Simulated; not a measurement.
## SrTe: strain along the normal

SrTe (rock salt, Fm-3m, 36.046 Å³/atom and stress up to 0.01 GPa in the relaxed cell) under an equal strain ε in the (111) plane with the normal axis free, as in a coherent film. PBEsol in a plane-wave DFT program (PAW, default set), 420 eV, 9×9×9 Γ-centred mesh, Fermi-Dirac smearing 0.05 eV; ions are relaxed, or left where forces stay under 0.02 eV/Å, within the symmetry of each cell.

Here s stands for strain and y for normal strain.

```
strain (%)  normal strain (%)
----------  -----------------
-1.25                    1.16
-0.83                    0.77
-0.42                    0.38
0.00                     0.00
0.42                    -0.39
0.83                    -0.77
1.25                    -1.17
2.50                        ?
```

Taking a straight line for y over the 7 complete rows: Means: s 0, y -0.003. About the means, the sum of products is -4.5141 and the sum of squares of s is 4.8556; the slope is their ratio. Least squares gives y = -0.003 - 0.9297·s. Residuals (row less fit): 0.001, 0.001, -0.007, 0.003, 0.003, 0.005, -0.005; standard error 0.005 (degrees of freedom: 5). The slope, -0.930 ± 0.002, is the elastic response of the normal axis.

### Question
Estimate the missing y (s = 2.50); what did the run itself give?

### Answer
y = -0.003 - 0.9297 × 2.50 = -2.327%. The calculation gives -2.36%, 0.033% below the prediction (0.9 % of the range of y in the table). The row lies outside the fitted rows, so this is an extrapolation. The scatter of the fitted rows lies at the last printed digit.

A polynomial of degree 2 through the 12 other runs of the series gives -2.35 there, so most of the miss is curvature that the fit leaves out. Spin-orbit coupling is left out, which can shift these values for the heavy elements here. Rows are the converged runs of the series near zero and its far end; series whose fitted rows scatter by over a few per cent of the range, as at a crossing or softening among them, aren't shown in this form, nor equations of state whose B0' disagrees with the runs' pressures. Most that stay on the fit to the last digits aren't either.
